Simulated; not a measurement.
**The (31-41) surface of hcp Be in its 1x1 cell, outermost plane spacing 0.09 Å in the ideal cut**

Method: PBE (plane waves to 420 eV, PAW).

Model: 40-atom slab, 10.3 Å thick at the start (thin: gaps and levels are the slab's own), 9x6x1 mesh, Fermi-Dirac 0.1 eV, dipole correction, all atoms relaxed; held to the start's symmetry, so lower structures may exist; no spin, no spin-orbit, no U.

| Quantity | Result |
|---|---|
| surface energy (mean of both faces) | 2.23 J/m^2 |
| surface energy before relaxation | 2.35 J/m² |
| work function of the top face | 4.51 eV |
| energy released by relaxation | 0.43 eV |
| cost | about 6 core-minutes (a rough figure) |
